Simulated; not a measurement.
# Response to strain in GaCuSe2

Take GaCuSe2 in the chalcopyrite structure (space group I-42d, No. 122; a = 5.508 Å, c = 10.962 Å) as the base.

Strains are applied to the cell and any free atomic positions relax.

Calculations: LDA (PAW; 420 eV plane waves; no spin-orbit coupling).

Notes on the quantities. pressure: mean of the normal stresses, compression positive.

```json
[
 {"isotropic strain (%)": "-3", "pressure (GPa)": "8.9"},
 {"isotropic strain (%)": "-2.25", "pressure (GPa)": "6.3"},
 {"isotropic strain (%)": "-1.5", "pressure (GPa)": "?"},
 {"isotropic strain (%)": "-0.75", "pressure (GPa)": "1.9"},
 {"isotropic strain (%)": "0", "pressure (GPa)": "0.0"}
]
```

**Question.** Fit P = P₀ − Bδ + Cδ² with δ = (1 + ε)³ − 1 to the rows shown and predict the withheld row.

**Answer.** Least squares on the printed values gives P₀ = 0.0 GPa, B = 77.2 GPa (at held cell shape), C = 280 GPa (largest residual 0.0 GPa); this predicts 4.0 GPa, and the run gives 3.9 GPa, in agreement.

Whether these cells are dynamically stable was not tested. The final runs are not spin-polarised.
